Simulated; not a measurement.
Here is the system:

```
ZnO
1.0
    0.00000     2.29550     2.23279
    2.29550     0.00000     2.23279
    2.29550     2.29550     0.00000
Zn O
1 1
Direct
  0.00000   0.00000   0.00000
  0.75000   0.75000   0.75000
```

All values below come from r2SCAN with spin-orbit coupling, rigid bands (plane waves, PAW). Condition of this run: uniaxial stress zz = 1 GPa (compression positive) (the target of the relaxation). Geometry: cell and atoms relaxed with r2SCAN, then loaded as said.

What conductivity effective mass do dilute holes have at 300 K?

1.60 (x), 1.60 (y), 1.32 (z) mₑ.

What conductivity effective mass do dilute electrons have at 300 K?

0.199 (x), 0.199 (y), 0.191 (z) mₑ.

And the band gap?

1.08 eV at this level; semilocal functionals usually fall short of the measured gap.

Rigid bands, one relaxation time for all states, no polarons.

ZnO under load (space group I-4m2) is not the form stable at room temperature and pressure; it is a metastable, high-pressure, high- or low-temperature or hypothetical form.
